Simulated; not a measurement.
**LaSi2 (I4₁/amd, No. 141)**

Level of theory: PBE-D3(BJ) (plane waves, PAW).

Numerical settings: plane-wave cutoff 500 eV, scalar-relativistic PAW data made under PBE.

Cell (relaxed at this level):

```xyz
6
Lattice="-2.1308 2.1308 6.9076 2.1308 -2.1308 6.9076 2.1308 2.1308 -6.9076" Properties=species:S:1:pos:R:3 pbc="T T T"
La     0.0000     0.0000     6.9076
La     2.1308     0.0000     3.4538
Si     0.0000     2.1308     4.6235
Si     0.0000     0.0000     1.1697
Si     0.0000     0.0000    12.6454
Si     0.0000     2.1308     2.2841
```

- volume per atom = 20.91 Å³/atom
- lattice parameter a = 4.262 Å
- c axis length = 13.815 Å

Spin–orbit coupling is not included.

Cost on a shared machine: about 6 core-minutes (a rough figure).
